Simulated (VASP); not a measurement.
GaAs: stress against strain

GaAs (zinc blende, F-43m, 22.716 Å³/atom and stress up to 0.18 GPa in the relaxed cell, cube axes along x, y and z) under an equal strain ε along x and y, with z held. r2SCAN in VASP (plane waves, PAW), 480 eV, 10×10×10 Γ-centred mesh, Gaussian smearing 0.05 eV; ions are relaxed, or left where forces stay under 0.02 eV/Å, within the symmetry of each cell. Stress is positive for a compressed cell.

Here s stands for strain and y for stress xx.

| strain (%) | stress xx (GPa) |
|---|---|
| -3.00 | ? |
| -1.50 | 2.92 |
| -1.00 | 1.97 |
| -0.50 | 1.06 |
| 0.00 | 0.18 |
| 0.50 | -0.65 |
| 1.00 | -1.43 |
| 1.50 | -2.17 |

**Question.** Using a straight line, estimate the missing y at s = -3.00 from the other rows, showing the fit.

**Answer.** Means: s 0, y 0.269. About the means, the sum of products is -11.890 and the sum of squares of s is 7.0000; the slope is their ratio. Least squares gives y = 0.269 - 1.6986·s. Residuals (row less fit): 0.103, 0.002, -0.058, -0.089, -0.070, 0.000, 0.109; standard error 0.088 (degrees of freedom: 5). The slope gives the elastic constants C11 + C12 = 170 ± 3 GPa (± standard error of the fit, which holds the terms cut off). At the withheld row, y = 0.269 - 1.6986 × (-3.0) = 5.365 GPa. The calculation gives 6.04 GPa, 0.675 GPa above the prediction (8.2 % of the range of y in the table). The row lies outside the fitted rows, so this is an extrapolation. From the scatter of the fitted rows alone, a prediction at this place has a standard error of 0.137 GPa, so the miss is 4.9 times that.

A polynomial of degree 2 through the 12 other runs of the series gives 6.01 there, so most of the miss is curvature that the fit leaves out. Rows are the converged runs of the series near zero and its far end, less any whose ions stayed unrelaxed beside relaxed ones; series whose fitted rows scatter by over a few per cent of the range, as at a crossing or softening among them, aren't shown in this form. Most that stay on the fit to the last digits aren't either.
